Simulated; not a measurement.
Al on the Si site + 1 H in alpha quartz. Calculation: PBE, PAW (plane waves to 420 eV).

The input as run:

Input:
```yaml
crystal:
  lattice:
    - [10.04225486, 0.0, 0.0]
    - [-5.02112744, 8.69684782, 0.0]
    - [0.0, 0.0, 11.01902412]
  atoms:
    - { symbol: Al, position: [-0.014701534, 0.2302770178, 0.1699731116] }
    - { symbol: Si, position: [0.2442189735, 0.0045458754, 0.3384348733] }
    - { symbol: Si, position: [0.2634791481, 0.2552690652, -0.0062344291] }
    - { symbol: O, position: [0.0896966042, 0.3690057545, 0.2743319456] }
    - { symbol: O, position: [0.1105154996, 0.166215092, 0.0902128982] }
    - { symbol: O, position: [0.2157791566, 0.1353915494, 0.3994151738] }
    - { symbol: O, position: [0.3007166051, 0.4294862195, 0.4445758875] }
    - { symbol: O, position: [0.3737504823, 0.0798251611, 0.2318490408] }
    - { symbol: O, position: [0.416150322, 0.2933204404, 0.0681550389] }
    - { symbol: Si, position: [0.0010824282, 0.2401332618, 0.6635688087] }
    - { symbol: Si, position: [0.2522638377, 0.0014399628, 0.82572443] }
    - { symbol: Si, position: [0.2672162892, 0.2676990663, 0.5035047605] }
    - { symbol: O, position: [0.0760640407, 0.3725382187, 0.7681155363] }
    - { symbol: O, position: [0.1318498236, 0.2085671542, 0.6057861392] }
    - { symbol: O, position: [0.2206375717, 0.1315594878, 0.8864609099] }
    - { symbol: O, position: [0.2729945033, 0.4113507969, 0.9466260329] }
    - { symbol: O, position: [0.3916232429, 0.0846772595, 0.7290322526] }
    - { symbol: O, position: [0.4255443346, 0.2968582932, 0.566721428] }
    - { symbol: Si, position: [0.0005806452, 0.7515972636, 0.1682114957] }
    - { symbol: Si, position: [0.2437079839, 0.4994321011, 0.3348158332] }
    - { symbol: Si, position: [0.2589964109, 0.7620387765, 0.0012826981] }
    - { symbol: O, position: [0.0831898517, 0.8780480303, 0.275238427] }
    - { symbol: O, position: [0.1225819446, 0.716952945, 0.0998452435] }
    - { symbol: O, position: [0.217955355, 0.6355250158, 0.3910736039] }
    - { symbol: O, position: [0.2976624349, 0.9243503266, 0.4409300681] }
    - { symbol: O, position: [0.3787467958, 0.5726482541, 0.2312277594] }
    - { symbol: O, position: [0.4131182069, 0.7870589478, 0.0685820504] }
    - { symbol: Si, position: [0.001372094, 0.7396037539, 0.6628518161] }
    - { symbol: Si, position: [0.2300459911, 0.4966057763, 0.8386623657] }
    - { symbol: Si, position: [0.2630443995, 0.7604180561, 0.4989485834] }
    - { symbol: O, position: [0.0937550874, 0.877376094, 0.7606994444] }
    - { symbol: O, position: [0.1201963357, 0.6996065304, 0.5944031987] }
    - { symbol: O, position: [0.199541229, 0.6251983525, 0.9009272917] }
    - { symbol: O, position: [0.2990867995, 0.9217640418, 0.9331353846] }
    - { symbol: O, position: [0.3723940542, 0.5765600738, 0.7433528673] }
    - { symbol: O, position: [0.4147219391, 0.7850486285, 0.5713684704] }
    - { symbol: Si, position: [0.5011525745, 0.2385517765, 0.1673360809] }
    - { symbol: Si, position: [0.7266476267, -0.006876901, 0.337978562] }
    - { symbol: Si, position: [0.7611839574, 0.2663023302, -0.004685134] }
    - { symbol: O, position: [0.5801828384, 0.3727723737, 0.2692452687] }
    - { symbol: O, position: [0.624752758, 0.2075575659, 0.0979976324] }
    - { symbol: O, position: [0.7025789645, 0.1280509302, 0.3996951284] }
    - { symbol: O, position: [0.8049561127, 0.4269314692, 0.4255514712] }
    - { symbol: O, position: [0.8544740481, 0.0572336774, 0.2335345593] }
    - { symbol: O, position: [0.9183110393, 0.2932374917, 0.0528104914] }
    - { symbol: Si, position: [0.5116661117, 0.2501682421, 0.6682879618] }
    - { symbol: Si, position: [0.7361040307, 0.0079138834, 0.8303968396] }
    - { symbol: Si, position: [0.7704242863, 0.269918912, 0.495677701] }
    - { symbol: O, position: [0.5799053671, 0.3841776946, 0.7722899265] }
    - { symbol: O, position: [0.6469276408, 0.2317290641, 0.6046601108] }
    - { symbol: O, position: [0.7005498574, 0.1358386774, 0.8876627862] }
    - { symbol: O, position: [0.7890999224, 0.4281924125, 0.9386320998] }
    - { symbol: O, position: [0.8684770517, 0.08222709, 0.7259294001] }
    - { symbol: O, position: [0.9298612048, 0.2974698648, 0.5565383088] }
    - { symbol: Si, position: [0.4970582413, 0.7378561118, 0.1716365623] }
    - { symbol: Si, position: [0.7384723049, 0.50438498, 0.3313491022] }
    - { symbol: Si, position: [0.7665236981, 0.7792726014, 0.0027450267] }
    - { symbol: O, position: [0.5619103195, 0.8658376191, 0.2791671719] }
    - { symbol: O, position: [0.6333902893, 0.721318687, 0.1053488719] }
    - { symbol: O, position: [0.7025661726, 0.6243858571, 0.4026007128] }
    - { symbol: O, position: [0.7750280573, 0.9141836414, 0.446265482] }
    - { symbol: O, position: [0.8637900862, 0.5928004676, 0.2237261527] }
    - { symbol: O, position: [0.932109483, 0.8266996755, 0.0694492786] }
    - { symbol: Si, position: [0.4965919585, 0.7327570655, 0.6733081215] }
    - { symbol: Si, position: [0.7405264563, 0.5108638292, 0.8360760577] }
    - { symbol: Si, position: [0.7541562539, 0.7576965194, 0.5056564595] }
    - { symbol: O, position: [0.5782252282, 0.8711255403, 0.7720960981] }
    - { symbol: O, position: [0.6223912138, 0.6972918372, 0.6109077908] }
    - { symbol: O, position: [0.7188360235, 0.6442250954, 0.9022051931] }
    - { symbol: O, position: [0.7960801236, 0.9364996611, 0.9368129163] }
    - { symbol: O, position: [0.8742571444, 0.5863643929, 0.7331958546] }
    - { symbol: O, position: [0.9176118555, 0.7949979139, 0.5652579153] }
    - { symbol: H, position: [0.05232507, 0.0526028864, 0.0817566377] }
  host:
    repeats: [2, 2, 2]
    atoms:
      - { symbol: Si, position: [0.0, 0.4766082, 0.3333333] }
      - { symbol: Si, position: [0.4766082, 0.0, 0.6666667] }
      - { symbol: Si, position: [0.5233918, 0.5233918, 0.0] }
      - { symbol: O, position: [0.1588963, 0.744403, 0.5386261] }
      - { symbol: O, position: [0.255597, 0.4144933, 0.2052928] }
      - { symbol: O, position: [0.4144933, 0.255597, 0.7947072] }
      - { symbol: O, position: [0.5855067, 0.8411037, 0.8719594] }
      - { symbol: O, position: [0.744403, 0.1588963, 0.4613739] }
      - { symbol: O, position: [0.8411037, 0.5855067, 0.1280406] }
basis:
  ecutwfc: 420
  ecutrho_ratio: 4
  xc_grid: 2
kpoints:
  mp_grid: { grid: [2, 2, 2] }
hamiltonian:
  xc: pbe
  dispersion: none
  pseudopotentials: { kind: paw }
scf:
  n_extra_bands: 15
  occupations: { method: fermi_dirac, width: 0.01 }
checkpoint:
  read: qp0m0.run
  write: qp0m0.mesh.run
  write_every: 1000
  write_wavefunctions: false
output:
  forces: true
  eigenvalues: true
  eigenstates:
    kpoints:
      - [0.0, 0.0, 0.0]
    e_range: [-6.7, 6.7]
    localisation: true
```

Log, shortened and rounded:

```
WARN dft: RAYON_NUM_THREADS=4 ignored (pool sized by the plan → 4); use --threads N
Pseudopotentials: kind: paw
Pseudopotential: Al, paw, valence charge 3
Pseudopotential: Si, paw, valence charge 4
Pseudopotential: O, paw, valence charge 6
Pseudopotential: H, paw, valence charge 1
Functional definition: PBE
Crystal: 73 atoms, lattice volume = 962.357 Å³
Basis set: ecut = 420 eV, 18793 PW (Γ), exchange–correlation on 144×144×150 points (8 copies of the dense FFT grid, shifted against one another)
Bands: 207, of which v1, the nominal top of the filled ones, is band 192 counted from 1 (191 counted from 0)
Symmetry: 1 space group operations
Space group: P1 (ITA 1), of the structure as read, at distance tolerance 9.9e-5 Å
k-points: 8
Initial density: read from a saved state, or passed on in memory by an earlier SCF of this step, an earlier step, the calling program or the single point that …
Stability of the state it starts from, as read at its close in the unpolarized treatment …
Initial wavefunctions: pseudopotential atomic-orbital guess
Eigensolver: davidson
Functional: x = pbe(κ = 0.804, μ = 0.219515), c = pbe(β = 0.066725)
iter 1 solved again at ethr=5.18e-7 eV; its pass at ethr=3.10e-3 eV (dr2=1.99e-3 eV) is discarded
SCF iter   1: F=—  HF=-42495.371407 eV  |F-HF|=—  |Δ(HF+E_count)|=         —  Δρ=4.41e-6  dr2=1.44e-7  ethr=5.18e-7  ⟨swp⟩=6.4  Hψ=13534  notcnv=0
all-band conjugate gradients solve this SCF's bands
preconditioner: auto → Resta (q_TF=auto, 2.341 Å⁻¹)
SCF iter   2: F=—  HF=-42495.370339 eV  |F-HF|=—  |Δ(HF+E_count)|=   1.07e-3  Δρ=2.43e-6  dr2=4.51e-8  ethr=2.60e-11  ⟨swp⟩=6.5  Hψ=11068  notcnv=0
SCF iter   3: F=-42495.370339 eV  HF=-42495.370339 eV  |F-HF|=2.00e-9  |Δ(HF+E_count)|=   4.34e-9  Δρ=1.18e-6  dr2=1.40e-8  ethr=1.17e-11  ⟨swp⟩=1.2  Hψ=5301  notcnv=0
SCF 1 converged in 3 iterations: F = -42495.370339 eV  dr2 = 1.40e-8
NSCF: frozen V_eff on 1 k-points
SCF converged after 3 iterations
Free energy (F): -42495.370339 eV
Harris-Foulkes:  -42495.370339 eV  (|F-HF|=2.00e-9)
Internal energy: -42495.370339 eV  (E = F + TS)
E sigma→0 (E₀):  -42495.370339 eV
Fermi energy:    5.000628 eV
--- Per-component energies (eV) ---
  E_band       = -1817.083615
  E_kinetic    = 9626.663777
  E_local      = -24385.731983  (includes V_loc(G=0)·N_el)
  E_nonlocal   = 2864.203005
  E_hartree    = 8793.398410
  E_xc         = -4887.908927
  E_vxc        = -5673.592043  (∫ρ·V_xc dr)
  E_paw        = -19900.924363  (= ΣΔE_a)
  E_vpaw       = -1835.540413  (= ΣTr[D̂ρ^β])
  E_aug_tail   = 0.123259  (compensation charges beyond the density's cutoff)
  E_ewald      = -14605.193518
  E_smearing   = -0.000000  (= −TS)
  E_closure    = 0.000000  (closes the sum)
  Σ components = -42495.370339   (vs F -42495.370339, Δ=0.00e0)
  [band-id]    e_kinetic+e_local+e_nonlocal+2·e_hartree+e_vxc+e_vpaw+e_augmentation_tail = -1817.077578   (vs E_band -1817.083615, Δ=6.04e-3)
--- Forces (eV/Å), atoms counted from 1 ---
  atom   1  Al    -0.01448486    -0.00530496     0.00415971
  atom   2  Si    -0.00112482     0.00188137    -0.01538007
  atom   3  Si     0.00775850     0.00857139    -0.00003472
  atom   4  O     -0.00049061     0.00578893     0.00751604
  atom   5  O      0.00698273    -0.00792506    -0.00348090
  atom   6  O     -0.00154175     0.00379142     0.00757739
  atom   7  O      0.00011529     0.00117159     0.00278096
  atom   8  O     -0.00224617    -0.00243348     0.00459679
  atom   9  O     -0.00125540     0.00112637    -0.00236768
  atom  10  Si    -0.00159423    -0.00257966    -0.00229603
  atom  11  Si     0.00010492     0.00469045     0.01177162
  atom  12  Si     0.00079233    -0.00287891    -0.00636176
  atom  13  O     -0.00019333    -0.00076853    -0.00214352
  atom  14  O     -0.00178689    -0.00011455     0.00061261
  atom  15  O      0.00082437    -0.00378375    -0.00535055
  atom  16  O     -0.00244821     0.00538203    -0.00765950
  atom  17  O     -0.00052395     0.00036329    -0.00222404
  atom  18  O      0.00065631     0.00234666     0.00223310
  atom  19  Si    -0.00204878    -0.00207740     0.00016874
  atom  20  Si     0.00493244    -0.00159026    -0.00960924
  atom  21  Si     0.00356025     0.00483069     0.01080276
  atom  22  O      0.00180074     0.00033004     0.00266648
  atom  23  O      0.00117878    -0.00129972    -0.00250124
  atom  24  O     -0.00282617     0.00470439     0.00611362
  atom  25  O      0.00395963    -0.00911497     0.00802225
  atom  26  O     -0.00190756    -0.00409512     0.00456403
  atom  27  O     -0.00595883    -0.00073207    -0.00689464
  atom  28  Si    -0.00022698    -0.00052638     0.00317954
  atom  29  Si    -0.00128959    -0.00099582     0.01349807
  atom  30  Si    -0.00158752     0.00543945    -0.01152120
  atom  31  O     -0.00259863    -0.00438923    -0.00750281
  atom  32  O     -0.00119244    -0.00084547     0.00333507
  atom  33  O      0.00192640    -0.00563539    -0.00722477
  atom  34  O     -0.00137780    -0.00001409    -0.00505299
  atom  35  O      0.00055916     0.00334205    -0.00153843
  atom  36  O      0.00120731    -0.00200520     0.00410243
  atom  37  Si    -0.00125250     0.00192971    -0.00107154
  atom  38  Si     0.00465586     0.00348049    -0.01279562
  atom  39  Si     0.00182036    -0.00215973     0.01047480
  atom  40  O      0.00137257     0.00255133     0.00392468
  atom  41  O      0.00360567    -0.00042117    -0.00446930
  atom  42  O     -0.00283980     0.00431757     0.00764390
  atom  43  O      0.00303045    -0.00109195     0.00541609
  atom  44  O     -0.00022449     0.00204459     0.00097762
  atom  45  O      0.00080996     0.00152642    -0.00319731
  atom  46  Si     0.00271232    -0.00154058    -0.00324643
  atom  47  Si     0.00291466     0.00048743     0.01193933
  atom  48  Si    -0.00151771    -0.00382821    -0.01221064
  atom  49  O      0.00029697     0.00153369    -0.00020462
  atom  50  O     -0.00398309    -0.00090751     0.00441669
  atom  51  O      0.00067957    -0.00372513    -0.00429926
  atom  52  O     -0.00279782     0.00384975    -0.00528374
  atom  53  O      0.00143168     0.00230093    -0.00437838
  atom  54  O      0.00358125     0.00055925     0.00386544
  atom  55  Si     0.00149794     0.00761492     0.00780981
  atom  56  Si    -0.00133373    -0.00321422    -0.00707330
  atom  57  Si    -0.00082775    -0.00162262     0.00968262
  atom  58  O     -0.00059939    -0.00150907     0.00047260
  atom  59  O      0.00337877    -0.00011770    -0.00332703
  atom  60  O     -0.00037172     0.00183636     0.00485102
  atom  61  O      0.00362138    -0.00618449     0.00709015
  atom  62  O     -0.00041532     0.00080705     0.00019594
  atom  63  O     -0.00012991    -0.00078805     0.00061947
  atom  64  Si     0.00182440     0.00063053    -0.00020617
  atom  65  Si    -0.00222418    -0.00486272     0.00726390
  atom  66  Si    -0.00316261     0.00655009    -0.01145756
  atom  67  O     -0.00018543    -0.00244439    -0.00358288
  atom  68  O     -0.00469291    -0.00012314     0.00530953
  atom  69  O      0.00262325    -0.00109283    -0.00396523
  atom  70  O     -0.00459498     0.00484231    -0.00824668
  atom  71  O      0.00335294     0.00391180    -0.00400376
  atom  72  O      0.00269478    -0.00044636     0.00323811
  atom  73  H     -0.00241281    -0.00936732    -0.00073084
  max |Σ_I F_I| component: 2.29e-5 eV/Å
--- Band table (eV; the first three rows and the last of 8) ---
  k-point 0: bands = [bands 181 to 202 of 207] ["1.7290", "1.7408", "1.7951", "1.8347", "1.8604", "1.8851", "1.9125", "1.9270", "1.9712", "2.0732", "2.1522", "2.3812", "7.6079", "9.3841", "9.5426", "9.7452", "9.8228", "9.8719", "10.2751", "10.3137", "10.4147", "10.4586"]
  k-point 1: bands = [bands 181 to 202 of 207] ["1.7411", "1.7488", "1.7649", "1.8192", "1.8538", "1.8826", "1.9110", "1.9234", "1.9647", "2.0532", "2.1356", "2.3721", "8.0873", "8.2847", "9.8425", "10.0150", "10.0791", "10.0886", "10.1102", "10.2008", "10.2310", "10.5265"]
  k-point 2: bands = [bands 181 to 202 of 207] ["1.7006", "1.7301", "1.7493", "1.7829", "1.8500", "1.8661", "1.8984", "1.9040", "1.9668", "2.0322", "2.1676", "2.3264", "8.4069", "8.5111", "9.4461", "9.7024", "9.8663", "9.9259", "10.0404", "10.0964", "10.3417", "10.3535"]
  k-point 7: bands = [bands 181 to 202 of 207] ["1.6555", "1.6879", "1.7811", "1.8000", "1.8439", "1.8842", "1.8989", "1.9223", "1.9737", "2.0378", "2.1432", "2.3858", "8.6274", "8.9310", "8.9575", "9.0780", "9.7859", "9.8972", "9.9590", "10.0571", "10.4821", "10.7467"]
```
